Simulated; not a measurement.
What C interstitial (started 1.83 Å from the nearest host atom), symmetric start does to C

The parent structure is a 24-atom supercell of C in the graphite type structure (space group P6_3/mmc, No. 194; a = 2.465 Å, c = 6.730 Å; layered, stacked along the Cartesian z axis) at its relaxed geometry.

Perturbation: one C atom is added in an open site, starting 1.83 Å from the nearest host atom, atoms relaxed at fixed cell.

Calculations: plane-wave PAW DFT at the PBE-D3(BJ) level (unnamed code 420 eV), no spin-orbit coupling. Γ-centred 7×7×7 mesh, Fermi–Dirac width 0.05 eV.

The pressure goes from zero to 3.5 GPa and the largest displacement of a host atom from its site in the perfect cell amounts to 0.38 Å. The final site of the added atom comes out as 2 C at 1.88 Å (linear).

The cell is small, so the values are those of an ordered compound at a high defect concentration; dilute-limit values will differ. A case with no gap was solved on a k-mesh chosen for an insulator, which is coarse for it. The defect started on the symmetric site and kept its symmetry, so it may sit on a saddle. The defect cell is not spin-polarised. The program warned that a D3 coordination switch lies within reach, so dispersion energies are less smooth here.
